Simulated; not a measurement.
A run: BiOF with a change (pressure 75 GPa); Kohn–Sham DFT with the PBEsol functional, run with PAW and 420 eV plane waves, no spin-orbit coupling.

Input:

Input:
```yaml
crystal:
  lattice:
    - [3.4362735533, 0, 0]
    - [0, 3.4362735533, 0]
    - [0, 0, 5.6037178508]
  atoms:
    - { symbol: Bi, position: [0, 0.5, 0.7696074361] }
    - { symbol: Bi, position: [0.5, 0, 0.2303925639] }
    - { symbol: O, position: [0, 0, 0] }
    - { symbol: O, position: [0.5, 0.5, 0] }
    - { symbol: F, position: [0.5, 0, 0.6613593803] }
    - { symbol: F, position: [0, 0.5, 0.3386406197] }
basis: { ecutwfc: 420, ecutrho_ratio: 4, xc_grid: 2, fft_grid_basis: typed }
kpoints: { mp_grid: { grid: [9, 9, 6] } }
hamiltonian:
  xc: pbesol
  dispersion: none
  pseudopotentials: { kind: paw }
scf: { occupations: { method: fermi_dirac, width: 0.05 } }
relax: { f_tol: 0.01, max_steps: 60, cell: { stress_tol: 0.02, p_target: 75.0 } }
output: { forces: true, stress: true }
checkpoint: { write: state.ck, write_every: 1000 }
```

Output (explanatory and most iteration lines left out):

```
Relaxation: its limit of steps is 60 (relax.max_steps)
Pseudopotential: Bi, paw, valence charge 15
Pseudopotential: O, paw, valence charge 6
Pseudopotential: F, paw, valence charge 7
Crystal: 6 atoms, lattice volume = 66.169 Å³
Basis set: ecut = 420 eV, 1287 PW (Γ), exchange–correlation on 48×48×80 points (8 copies of the dense FFT grid, shifted against one another)
Bands: 34, of which v1, the nominal top of the filled ones, is band 28 counted from 1 (27 counted from 0)
Symmetry: 16 space group operations
Space group: P4/nmm (ITA 129), of the structure as read, at distance tolerance 4.0e-5 Å
k-points: 60 of 486
Functional: x = pbesol(κ = 0.804, μ = 0.12345679012345678), c = pbesol(β = 0.046)
SCF iter   1: F=—  HF=-27204.528651 eV  |F-HF|=—  |Δ(HF+E_count)|=         —  Δρ=1.77e-2  dr2=1.48e-1  ethr=1.77e-3  ⟨swp⟩=6.8  Hψ=8675  notcnv=0
SCF iter   2: F=—  HF=-27204.495393 eV  |F-HF|=—  |Δ(HF+E_count)|=   3.33e-2  Δρ=5.90e-3  dr2=1.98e-2  ethr=2.65e-4  ⟨swp⟩=2.5  Hψ=3437  notcnv=0  defer=96
SCF 1 converged in 6 iterations: F = -27204.490938 eV  dr2 = 2.82e-8
relax step   1: F+E_penalty+E_count = -27204.49093763 eV  Δ(F+E_penalty+E_count) = +0.000e0 eV  max|allowed force component| = 5.139e-5 eV/Å  Δτ_max = 0.0000 Å  P = +50.000 GPa  Ω = 66.169 Å³  (6 SCF iters, dr2 threshold 1.00e-7 eV, accepted)
[... steps on the carried basis left out ...]
relax step  10: F+E_penalty+E_count = -27202.69160451 eV  Δ(F+E_penalty+E_count) = +4.243e-4 eV  max|allowed force component| = 4.737e-4 eV/Å  Δτ_max = 0.0000 Å  P = +74.988 GPa  Ω = 61.506 Å³  stress off target by 1.63e-2 GPa  SCF on the basis re-selected at this cell (its energy is not comparable with the rows above)  (7 SCF iters)
SCF converged after 7 iterations
Free energy (F): -27202.691605 eV
Internal energy: -27202.691605 eV  (E = F + TS)
E sigma→0 (E₀):  -27202.691605 eV
Fermi energy:    17.837831 eV
--- Forces (eV/Å), atoms counted from 1 ---
  atom   1  Bi     0.00000000     0.00000000    -0.00032177
  atom   2  Bi     0.00000000     0.00000000     0.00032177
  atom   3  O      0.00000000     0.00000000     0.00000000
  atom   4  O      0.00000000     0.00000000    -0.00000000
  atom   5  F     -0.00000000     0.00000000    -0.00047369
  atom   6  F     -0.00000000     0.00000000     0.00047369
--- Stress (GPa, compression-positive) ---
       74.983679       0.000000       0.000000
        0.000000      74.983679       0.000000
        0.000000       0.000000      74.995792
  P = ⅓ Tr σ = 74.9877 GPa (749.877 kbar)
--- Relaxed structure (8 steps of the walk, 7 accepted, 2 SCFs on fresh bases) ---
  cell:  # Å, volume = 61.5062 Å³
    - [3.361387954187699, -1.1336963591584722e-33, 0.0]
    - [3.3891049721988998e-34, 3.361387954187699, 0.0]
    - [0.0, 0.0, 5.443543518690552]
  atoms:
    - { symbol: Bi, position: [5.6557895150492536e-37, 0.5, 0.7641290331207281] }
    - { symbol: Bi, position: [0.5, 4.105008518988758e-38, 0.23587096687927211] }
    - { symbol: O, position: [-4.743565399718722e-36, 2.7366723459915705e-38, -4.433895575698724e-20] }
    - { symbol: O, position: [0.5, 0.5, -4.433895575698731e-20] }
    - { symbol: F, position: [0.5, -9.578353210969493e-38, 0.668223185245235] }
    - { symbol: F, position: [3.575918532095655e-36, 0.5, 0.33177681475476484] }
```

Spin-orbit coupling, missing from the scalar runs, can matter with Bi. Load acts through the strain it causes; cell and atoms are relaxed under it. Stability against distortions was not tested. Competing high-pressure phases were not computed. The cell was made from BiOF (space group P4/nmm, No. 129) by this change: pressure 75 GPa.
